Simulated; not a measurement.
**(InSb)4/(CdTe)2 zinc blende (110) superlattice on InSb (the substrate's cell is 0.3 % off cubic on its mesh, so the two in-plane strains differ)**

A (110) superlattice of 4 layers of InSb and 2 of CdTe (both in the zinc blende type), in-plane lattice that of InSb; the cell holds In4Sb4Cd2Te2; the substrate's cell, relaxed on its own mesh, departs from cubic by 0.3 %.

Method: PBE (plane waves to 420 eV, PAW). Spin–orbit coupling is left out; with elements this heavy it can move edges by tenths of an eV. Its k-point mesh 7×5×2, Fermi–Dirac width 0.01 eV.

period: 14.10 Å
in-plane lattice vector: 4.696 Å
strain of bulk CdTe held on this lattice, in plane and along the normal: +0.37 and +0.11 %, then -0.18 %
PBE gap of the superlattice over the mesh and listed points off it: under 0.05 eV

```yaml
crystal:
  lattice:
    - [4.69647, 0.00000, 0.00000]
    - [0.00000, 6.62475, 0.00000]
    - [0.00000, 0.00000, 14.09565]
  atoms:
    - { symbol: In, position: [0.00000, 0.00347, 0.00619] }
    - { symbol: Sb, position: [0.50000, 0.24907, 0.99728] }
    - { symbol: In, position: [0.50000, 0.48763, 0.16630] }
    - { symbol: Sb, position: [0.00000, 0.73895, 0.16706] }
    - { symbol: In, position: [0.00000, 0.98763, 0.33413] }
    - { symbol: Sb, position: [0.50000, 0.23895, 0.33337] }
    - { symbol: In, position: [0.50000, 0.50347, 0.49424] }
    - { symbol: Sb, position: [0.00000, 0.74907, 0.50315] }
    - { symbol: Cd, position: [0.00000, 0.00795, 0.66276] }
    - { symbol: Te, position: [0.50000, 0.26293, 0.66707] }
    - { symbol: Cd, position: [0.50000, 0.50795, 0.83766] }
    - { symbol: Te, position: [0.00000, 0.76293, 0.83335] }
```
